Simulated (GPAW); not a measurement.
Worked example: self-consistent single point of a sheet of CdI2 (3 atoms in the cell) in GPAW.

Method: optB88-vdW, GPAW PAW datasets PBE (gpaw-data 1.0.1) (plane waves; GPAW).

```yaml
crystal:
  lattice:
    - [4.16029, 0.00000, 0.00000]
    - [-2.08014, 3.60291, 0.00000]
    - [0.00000, 0.00000, 17.44736]
  atoms:
    - { symbol: Cd, position: [0.00000, 0.00000, 0.50000] }
    - { symbol: I, position: [0.33333, 0.66667, 0.59879] }
    - { symbol: I, position: [0.66667, 0.33333, 0.40121] }
```

Reference input (self-consistent single point, DFT LDA (Perdew-Wang 92), plane waves, GPAW PAW datasets LDA (gpaw-data 1.0.1)): mode = pw; ecut = 600 eV; xc = LDA; kpts = 9 9 1; mesh shift (steps) = 0 0 0; occupations.name = fermi-dirac; occupations.width = 0.136 eV; nbands = -9; convergence.forces = 0.001 eV/Å; symmetry.symmorphic = false; symmetry.tolerance = 0.0005; maxiter = 120. This run's input differs from it in these lines:

```diff
@@ -14,7 +14,7 @@
 calc = GPAW(mode={'name': 'pw', 'ecut': 600},
-            xc='LDA',
+            xc={'name': 'optB88-vdW', 'backend': 'libvdwxc'},
             kpts=(9, 9, 1),
             occupations={'name': 'fermi-dirac', 'width': 0.136},
-            nbands=-9,
-            convergence={'forces': 0.001},
+            nbands=-6,
+            convergence={'forces': 0.001, 'bands': -4},
             symmetry={'symmorphic': False, 'tolerance': 0.0005},
```

Its files differ too (potentials: GPAW PAW datasets PBE (gpaw-data 1.0.1)).

Log, with long lists cut:

```
     iter     time        total  log10-change:
                         energy   eigst   dens  force
iter:   1 --:--:--  -111.544272   +0.02
iter:   2 --:--:--  -111.465046   -0.57  -1.29
iter:   3 --:--:--  -111.252950   -1.25  -1.33
iter:   4 --:--:--  -111.246145   -1.87  -1.58
iter:   5 --:--:--  -111.230948   -1.87  -1.68
iter:   6 --:--:--  -111.230520   -2.72  -2.05
iter:   7 --:--:--  -111.227459c  -3.13  -2.16
iter:   8 --:--:--  -111.227520c  -3.65  -2.88
iter:   9 --:--:--  -111.227146c  -3.33  -3.01
iter:  10 --:--:--  -111.227179c  -3.09  -3.15
iter:  11 --:--:--  -111.227167c  -3.52  -3.64
   [... lines left out ...]
iter:  65 --:--:--  -111.227132c  -6.63  -6.97c
iter:  66 --:--:--  -111.227132c  -6.91  -7.08c
iter:  67 --:--:--  -111.227132c  -7.76c -7.00c
iter:  68 --:--:--  -111.227132c  -6.74  -7.04c
iter:  69 --:--:--  -111.227132c  -6.57  -7.13c
iter:  70 --:--:--  -111.227132c  -7.09  -7.21c
iter:  71 --:--:--  -111.227132c  -7.24  -7.13c
iter:  72 --:--:--  -111.227132c  -6.34  -7.08c
iter:  73 --:--:--  -111.227132c  -6.70  -6.93c
iter:  74 --:--:--  -111.227132c  -5.71  -7.10c
iter:  75 --:--:--  -111.227132c  -5.85  -7.20c
iter:  76 --:--:--  -111.227132c  -6.67  -7.31c
iter:  77 --:--:--  -111.227132c  -8.39c -7.40c -5.02c
Converged after 77 iterations.

Dipole moment: (-0.000000, -0.000000, 0.000000) |e|*Ang

Energy contributions relative to reference atoms: (reference = -539254.709669)

Kinetic:        +35.300097
Potential:      -31.322360
External:        +0.000000
XC:            -114.978862
Entropy (-ST):   -0.000099
Local:           -0.225958
SIC:             +0.000000
--------------------------
Free energy:   -111.227182
Extrapolated:  -111.227132

Non-local optB88 correlation energy: 3.902371
Semilocal GGA_X_OPTB88_VDW+LDA_C_PW energy: -279.972671
(Not including atomic contributions)
Showing only first 2 kpts
 Kpt  Band  Eigenvalues  Occupancy
  0    11     -2.61634    1.99984
  0    12     -2.61634    1.99984
  0    13      0.34937    0.00001
  0    14      1.98483    0.00000

  1    11     -3.02008    1.99999
  1    12     -2.62765    1.99986
   [... lines left out ...]
Fermi level: -1.33065
Gap: 2.478 eV
   [... lines left out ...]
Direct gap: 2.737 eV
Transition at: (s=0, k=9, n=12, [0.44, 0.00, 0.00])
Energy (eV): -111.227132

Forces in eV/Ang:
  0 Cd    0.00000    0.00000    0.00000
  1 I    -0.00000    0.00000    0.44154
  2 I    -0.00000   -0.00000   -0.44154

Stress tensor:
    -0.007522     0.000000     0.000000
     0.000000    -0.007522    -0.000000
     0.000000    -0.000000    -0.005810
Stress (GPa, Voigt): [-1.2052 -1.2052 -0.9309 -0.      0.      0.    ]
```

The run converged in 77 iterations. GPAW prints stress with tension positive. Against the reference run the largest force goes from 0.181 to 0.442 eV/Å in size and turns round: LDA pulls the iodine atoms towards the Cd plane, optB88-vdW pushes them away from it. The total energy is counted from the PBE datasets' reference atoms, not from atoms in optB88-vdW, so it is no binding energy and can't be compared with the LDA run's total.

The starting cell was generated: these elements placed on a structure prototype, without a prior relaxation; it need not be a known phase or ordering of this composition. Its lattice was rescaled in the plane by a random factor within 2.5 % of one. Spin-orbit coupling is off.

Cost on one core of a shared machine: roughly 4 min.
